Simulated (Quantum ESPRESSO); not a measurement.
Output of a Quantum ESPRESSO run (abridged):

```
     Message from routine setup:
     using ibrav=0 with symmetry is DISCOURAGED, use correct ibrav instead
     G-vector sticks info
     --------------------
     sticks:   dense  smooth     PW     G-vecs:    dense   smooth      PW
     Sum        2561    1281    403               164183    58031   10325

     bravais-lattice index     =            0
     lattice parameter (alat)  =      14.8472  a.u.
     unit-cell volume          =    1699.3745 (a.u.)^3
     number of atoms/cell      =           10
     number of atomic types    =            2
     number of electrons       =        88.00
     number of Kohn-Sham states=           53
     kinetic-energy cutoff     =      40.0000  Ry
     charge density cutoff     =     320.0000  Ry
     scf convergence threshold =      1.0E-11
     mixing beta               =       0.4000
     number of iterations used =            8  plain     mixing
     Exchange-correlation= SLA  PW   PSX  PSC
                           (   1   4  10   8   0   0   0)

     crystal axes: (cart. coord. in units of alat)
               a(1) = (   0.971797  -0.235819   0.000000 )
               a(2) = (   0.971797   0.235819   0.000000 )
               a(3) = (  -0.747589   0.000000   1.132852 )

     reciprocal axes: (cart. coord. in units 2 pi/alat)
               b(1) = (  0.514511 -2.120268  0.339534 )
               b(2) = (  0.514511  2.120268  0.339534 )
               b(3) = ( -0.000000  0.000000  0.882728 )

     ./nb_pbesol_v1.uspp.F.UPF
     Pseudo is Ultrasoft + core correction, Zval = 13.0
     Using radial grid of  887 points,  6 beta functions with:
     Q(r) pseudized with  6 coefficients,  rinner =    1.000   1.000   1.000
                                                       1.000   1.000

     ./te_pbesol_v1.uspp.F.UPF
     Pseudo is Ultrasoft + core correction, Zval =  6.0
     Using radial grid of  891 points,  5 beta functions with:
     Q(r) pseudized with  6 coefficients,  rinner =    1.800   1.800   1.800
                                                       1.800   1.800

     atomic species   valence    mass     pseudopotential
     Nb               13.00    92.90640     Nb( 1.00)
     Te                6.00   127.60000     Te( 1.00)

      4 Sym. Ops., with inversion, found

   Cartesian axes

     site n.     atom                  positions (alat units)
         1        Nb     tau(   1) = (   0.5596621   0.0000000   0.1344129  )
         2        Nb     tau(   2) = (   0.6363431   0.0000000   0.9984395  )
         3        Nb     tau(   3) = (   0.1944803   0.0000000   0.4235735  )
         4        Nb     tau(   4) = (   1.0015249   0.0000000   0.7092789  )
         5        Te     tau(   5) = (   0.9037736   0.0000000   0.3652316  )
         6        Te     tau(   6) = (   0.2922316   0.0000000   0.7676208  )
         7        Te     tau(   7) = (   0.2177296   0.0000000   0.0494377  )
         8        Te     tau(   8) = (   0.9782757   0.0000000   1.0834147  )
         9        Te     tau(   9) = (   1.4425080   0.0000000   0.3974386  )
        10        Te     tau(  10) = (  -0.2465027   0.0000000   0.7354138  )

     number of k points=    44  Fermi-Dirac smearing, width (Ry)=  0.0073
                       cart. coord. in units 2pi/alat
        k(    1) = (   0.0735015   0.0000000   0.1956262), wk =   0.0272109
        k(    2) = (   0.0735015   0.0000000  -0.3928588), wk =   0.0272109
        k(    3) = (   0.0735015   0.0000000  -0.0986163), wk =   0.0272109
   [... 41 lines left out ...]

     Dense  grid:   164183 G-vectors     FFT dimensions: (  90,  90, 120)

     Smooth grid:    58031 G-vectors     FFT dimensions: (  60,  60,  81)

     Initial potential from superposition of free atoms

     starting charge      87.9889, renormalised to      88.0000

     Self-consistent Calculation

     iteration #  1     ecut=    40.00 Ry     beta= 0.40
     Davidson diagonalization with overlap
     ethr =  1.00E-02,  avg # of iterations =  2.0

     Threshold (ethr) on eigenvalues was too large:
     Diagonalizing with lowered threshold

     Davidson diagonalization with overlap
     ethr =  6.98E-04,  avg # of iterations =  1.1

     total energy              =    -630.51376048 Ry
     estimated scf accuracy    <       0.65347302 Ry

     iteration #  2     ecut=    40.00 Ry     beta= 0.40
     Davidson diagonalization with overlap
     ethr =  7.43E-04,  avg # of iterations =  3.1

     total energy              =    -630.56704317 Ry
     estimated scf accuracy    <       0.30046390 Ry

     iteration #  3     ecut=    40.00 Ry     beta= 0.40
     Davidson diagonalization with overlap
     ethr =  3.41E-04,  avg # of iterations =  3.4

     total energy              =    -630.56066767 Ry
     estimated scf accuracy    <       0.73438988 Ry

   [... 14 blocks of this kind left out ...]

     iteration # 18     ecut=    40.00 Ry     beta= 0.40
     Davidson diagonalization with overlap
     ethr =  1.66E-13,  avg # of iterations =  1.9

     total energy              =    -630.63986832 Ry
     estimated scf accuracy    <          2.9E-11 Ry

     iteration # 19     ecut=    40.00 Ry     beta= 0.40
     Davidson diagonalization with overlap
     ethr =  1.00E-13,  avg # of iterations =  2.5

     End of self-consistent calculation

          k = 0.0735 0.0000 0.1956 (  7217 PWs)   bands (ev):

   -44.7198 -44.6904 -44.6765 -44.6249 -20.9377 -20.9060 -20.8712 -20.8404
   -20.8341 -20.8101 -20.7716 -20.7444 -20.7419 -20.6675 -20.6513 -20.5655
    -2.3861  -1.6335  -1.0093  -0.9739  -0.8920  -0.7148   4.7276   5.0149
     5.2277   5.8097   6.3174   6.8970   7.1764   7.6272   7.6477   7.9290
     8.2704   8.3220   8.6146   8.8295   8.9225   9.1618   9.4308   9.7133
     9.9791  10.1244  10.2044  10.2637  10.3980  10.6688  11.1844  11.4037
    11.8004  11.9788  12.0535  12.4636  12.4704

          k = 0.0735 0.0000-0.3929 (  7192 PWs)   bands (ev):

   -44.7197 -44.6905 -44.6764 -44.6249 -20.9384 -20.9113 -20.8609 -20.8419
   -20.8339 -20.8104 -20.7717 -20.7483 -20.7417 -20.6664 -20.6513 -20.5655
    -2.1825  -1.9851  -1.1001  -0.9065  -0.7214  -0.6894   4.6071   4.8844
     5.1781   5.7854   6.9104   7.0921   7.2975   7.6887   7.7589   7.8463
     7.9793   8.3735   8.5906   8.8024   8.8484   9.0367   9.3193   9.4963
     9.6352   9.9241   9.9319  10.3831  10.5607  10.7801  11.2827  11.3411
    11.7726  11.8961  12.1084  12.5388  12.6712

   [... 42 blocks of this kind left out ...]

     the Fermi energy is    10.4751 ev

!    total energy              =    -630.63986832 Ry
     estimated scf accuracy    <          1.0E-12 Ry
     smearing contrib. (-TS)   =      -0.01361665 Ry
     internal energy E=F+TS    =    -630.62625167 Ry

     The total energy is F=E-TS. E is the sum of the following terms:
     one-electron contribution =    -216.33742750 Ry
     hartree contribution      =     142.36463458 Ry
     xc contribution           =    -159.48460352 Ry
     ewald contribution        =    -397.16885523 Ry

     convergence has been achieved in  19 iterations

     Forces acting on atoms (cartesian axes, Ry/au):

     atom    1 type  1   force =    -0.00394923    0.00000000   -0.00286031
     atom    2 type  1   force =     0.00394923    0.00000000    0.00286031
     atom    3 type  1   force =    -0.00102175    0.00000000    0.00033271
     atom    4 type  1   force =     0.00102175    0.00000000   -0.00033271
     atom    5 type  2   force =     0.00580989    0.00000000    0.00416644
     atom    6 type  2   force =    -0.00580989   -0.00000000   -0.00416644
     atom    7 type  2   force =     0.00593841   -0.00000000   -0.00027396
     atom    8 type  2   force =    -0.00593841    0.00000000    0.00027396
     atom    9 type  2   force =    -0.00338825    0.00000000   -0.00504550
     atom   10 type  2   force =     0.00338825    0.00000000    0.00504550

     Total force =     0.017223     Total SCF correction =     0.000002

          total   stress  (Ry/bohr**3)                   (kbar)     P=      -39.96
  -0.00027570   0.00000000   0.00000643          -40.56        0.00        0.95
   0.00000000  -0.00027069   0.00000000            0.00      -39.82        0.00
   0.00000643   0.00000000  -0.00026846            0.95        0.00      -39.49

   JOB DONE.
```

What input produced this log?

Other spellings and defaults could give the same log, and not every line can be read from it. The input that was run (DFT, PBEsol, plane waves, GBRV 1.5 ultrasoft (PBESOL) pseudopotentials):

```fortran
&control
  calculation = 'scf',
  prefix = 'run',
  outdir = './tmp/',
  pseudo_dir = './',
  tprnfor = .true.,
  tstress = .true.,
/
&system
  ibrav = 0,
  nat = 10,
  ntyp = 2,
  ecutwfc = 40,
  ecutrho = 320,
  occupations = 'smearing',
  smearing = 'fermi-dirac',
  degauss = 0.0073499,
/
&electrons
  conv_thr = 1.0e-11,
  mixing_beta = 0.4,
/
ATOMIC_SPECIES
Nb    92.9064  nb_pbesol_v1.uspp.F.UPF
Te   127.6000  te_pbesol_v1.uspp.F.UPF
ATOMIC_POSITIONS crystal
Nb    0.33359000    0.33359000    0.11865000
Nb    0.66641000    0.66641000    0.88135000
Nb    0.24388000    0.24388000    0.37390000
Nb    0.75612000    0.75612000    0.62610000
Te    0.58901000    0.58901000    0.32240000
Te    0.41099000    0.41099000    0.67760000
Te    0.12881000    0.12881000    0.04364000
Te    0.87119000    0.87119000    0.95636000
Te    0.87713000    0.87713000    0.35083000
Te    0.12287000    0.12287000    0.64917000
K_POINTS automatic
7 7 3  1 1 1
CELL_PARAMETERS angstrom
   7.63519800    -1.85278100     0.00000000
   7.63519800     1.85278100     0.00000000
  -5.87364200     0.00000000     8.90057600
```

The starting cell comes from a database of computed structures (which also holds hypothetical and non-ambient phases and stackings), without a prior relaxation at this level. Its lattice was rescaled by a random factor within 2.5 % of one. Spin polarisation is off. With a pressure of about -4 GPa the cell is away from its equilibrium volume at this level.
